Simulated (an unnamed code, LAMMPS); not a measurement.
Amorphous carbon, 512 atoms, cooled at 50 K/ps under 0 GPa. Cell 16.97 × 16.97 × 16.97 Å, C512, 512 atoms. Prepared with Erhart-Albe potential (SiC_Erhart-Albe.tersoff) run with LAMMPS: heated to 4700 K at 1.8 g/cm3, cooled to 500 K at 50 K/ps under 0 GPa, released and minimised. 

Basis: localised support functions (accuracy medium) on a full density matrix. k-points: zone centre alone; occupations: Fermi-Dirac, 0.050 eV; spin polarisation not allowed. No spin-orbit coupling.

The relaxation was stopped after a set number of steps, with force components up to 3.607 eV/Å left.

Question: What energy, gap and bonding does PBE, support functions at accuracy medium on the grid of 420 eV run with the unnamed code give?

Answer: 
- energy over the perfect crystal(s), per atom = 0.681 eV/atom
- electronic character of the cell = no gap resolved at this smearing
- coordination (neighbours within 1.695 Å) = 2.7 % 2-fold, 90.2 % 3-fold, 7.0 % 4-fold
- C-C bonds, mean ± spread = 1.474 ± 0.068 Å
- bond angles, mean ± spread = 118.0° ± 11.0°
- pressure = -6.24 GPa
